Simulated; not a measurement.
Data:

```xyz
8
Lattice="5.9697 0.0000 0.0000 -2.9848 5.1699 0.0000 0.0000 0.0000 10.5968" Properties=species:S:1:pos:R:3 pbc="T T T"
Sb     0.0000     3.4466     2.6492
Sb     2.9848     1.7233     7.9476
K      0.0000     0.0000     2.6492
K      0.0000     0.0000     7.9476
K      0.0000     3.4466     6.1681
K      2.9848     1.7233     0.8697
K      0.0000     3.4466     9.7271
K      2.9848     1.7233     4.4287
```

No spin polarisation.

The values are results of PBEsol (plane waves to 420 eV, PAW, without spin-orbit coupling), not measurements. Γ-centred 9×9×5 mesh, Fermi–Dirac width 0.05 eV.

**Question.** What pressure (mean of the normal stresses, compression positive) does the calculation give?

**Answer.** 0.31 GPa.

**Question.** What band gap does the calculation give?

**Answer.** 0.46 eV.

**Question.** What gap character does the calculation give?

**Answer.** Indirect: the highest filled level found lies on the Γ–M line, close to M but not at it, and the lowest empty level at Γ.

With Sb present, leaving out spin-orbit coupling can change the band edges. The cells carry an imposed strain or load. Whether these cells are dynamically stable was not tested. The cell was made from K3Sb (space group P6_3/mmc, No. 194) by this change: isotropic strain −0.75 %.

The program is a quantum-chemistry and plane-wave code.
